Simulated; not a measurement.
Base system: SiC in the zinc blende structure (space group F-43m, No. 216; a = 4.380 Å).

The values are results of plane-wave PAW DFT at the PBE level (unnamed code 420 eV), no spin-orbit coupling, not measurements.

Base values:

| Item | Value |
|---|---|
| Smallest direct gap | 4.53 eV |
| Pressure | 0.00 GPa |
| Gap character | indirect, Γ → X |

One thing is altered: every lattice vector is shortened by 1.50 %, atoms relaxed at fixed cell.

### Question
Estimate the effect on the smallest direct gap.

### Answer
The smallest direct gap increases by 0.05 eV to 4.58 eV.

### Question
What is the mean deformation potential ΔEg/Δln V of the indirect (Γ → X) gap over this change?

### Answer
The indirect gap narrows from 1.37 to 1.33 eV, so its mean deformation potential ΔEg/Δln V comes out as +0.9 eV. Its sign is opposite to that of the smallest direct gap, which widens on compression.

### Question
Predict the new pressure.

### Answer
The pressure goes from zero to 10.53 GPa.

### Question
What happens to the energy relative to the base?

### Answer
The energy increases by 15 meV/atom.

The compressed cell carries an imposed strain; the base cell is relaxed. Stability against distortions was not tested.
